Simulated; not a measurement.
Cost and result by functional for the adsorption energy of OH on the 1x1 (110) surface of zinc-blende GaAs (cut with top plane As + Ga), one in a 2x1 cell, started at the site 'hollow As-As-Ga-Ga', in the program (plane waves, PAW). Single points on the PBE structure, on one kind of machine; costs are rough ratios of the slab run's core time (references not counted) to the cheapest single point. r2SCAN's cost holds its higher cutoff (500 against 420 eV). Differences are taken against r2SCAN for comparison alone: no measured value is at hand, so the table doesn't rank accuracy. The points keep PBE's geometry, so the relaxation of a polaron and the settling of charge on one site are left out.

Host crystal: zinc-blende GaAs, with a band gap (PBE, scalar-relativistic without spin-orbit coupling).

Model: 22-atom slab, 8.6 Å thick at the start under the adsorbate (thin: gaps and levels are the slab's own), 3x4x1 mesh, Fermi-Dirac 0.01 eV, dipole correction, 8 atoms held, the rest relaxed; no symmetry held; spin-polarised, ending with about 0.8 μB a cell, a value that depends on the mesh; orders that need a larger cell were not tried, no spin-orbit, no U, no dispersion correction. The slab shows no gap over 0.04 eV on its mesh. At the end it is bonded to Ga. In PBE it is, or lies within 0.03 eV of, the lowest of the starts that converged. These notes are the PBE run's. r2SCAN: The program's check for a lower electronic state was not made. Adsorption energies are against H2O(g) − ½ H2(g). A negative adsorption energy means that the adsorbate is more stable on the surface than in its reference.

| functional | relative cost | adsorption energy (eV) | less r2SCAN (eV) |
|---|---|---|---|
| RPBE | 1 | 0.60 | 0.24 |
| r2SCAN | 2 | 0.36 | 0.00 |
| PBE (the relaxed run's value) | – | 0.52 | 0.16 |

The values span 0.24 eV, while the single points' costs differ by a factor of roughly 2. Differences are of unrounded values.

The program is a quantum-chemistry and plane-wave code.
